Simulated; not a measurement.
The parent structure is ZrO$_{2}$ in the fluorite structure (space group Fm-3m, No. 225).

```xyz
3
Lattice="0.0000 2.5446 2.5446 2.5446 0.0000 2.5446 2.5446 2.5446 0.0000" Properties=species:S:1:pos:R:3 pbc="T T T"
Zr     0.0000     0.0000     0.0000
O      1.2723     1.2723     1.2723
O      3.8169     3.8169     3.8169
```

The other end (x = 1) is ZrC2 in the fluorite structure (space group Fm-3m, No. 225; a hypothetical phase, not in the database extracts checked): 12.73 Å³/atom, gap zero; this end may not be an ambient phase.

The values are results of an electronic-structure code, r2SCAN, PAW, cutoff 500 eV, no SOC, earlier PAW set, not measurements.

C replaces a fraction x of O; each row is one arrangement (x, atoms in the cell, starting space group or random), fully relaxed.

One change was made to it. Results:

```tsv
quantity	base	after
mixing energy (to 0.01 eV only: unlike meshes or grids) (against an end that may be hypothetical)	–	+0.30 eV/atom
deviation of the volume from the linear (Vegard-type) interpolation	–	+2.3 %
band gap	3.89 eV	zero
```

Which of these changes matches the shifts?
A) x(C) = 0.25, 12 atoms, I-42d
B) x(C) = 0.25, 12 atoms, P4_2/nmc
C) x(C) = 0.667, 9 atoms, Imm2
D) x(C) = 0.625, 12 atoms, Pmm2

B, x(C) = 0.25, 12 atoms, P4_2/nmc. For comparison, the mixing energy in the other runs: x(C) = 0.625, 12 atoms, Pmm2 gives -0.63 eV/atom; x(C) = 0.667, 9 atoms, Imm2 gives -0.39 eV/atom; x(C) = 0.25, 12 atoms, I-42d gives +0.34 eV/atom.

A trial with spin polarisation found a lower state for one case, which could not be relaxed; the values given are those without spin. These are small ordered cells, not random alloys; other orderings at the same x differ. Whether these cells are dynamically stable was not tested. All final runs are without spin polarisation. Under x(C) = 0.625, 12 atoms, Pmm2 the cell changed shape so far that it is another structure. This is not the structure that ZrO2 has at room temperature and ambient pressure.
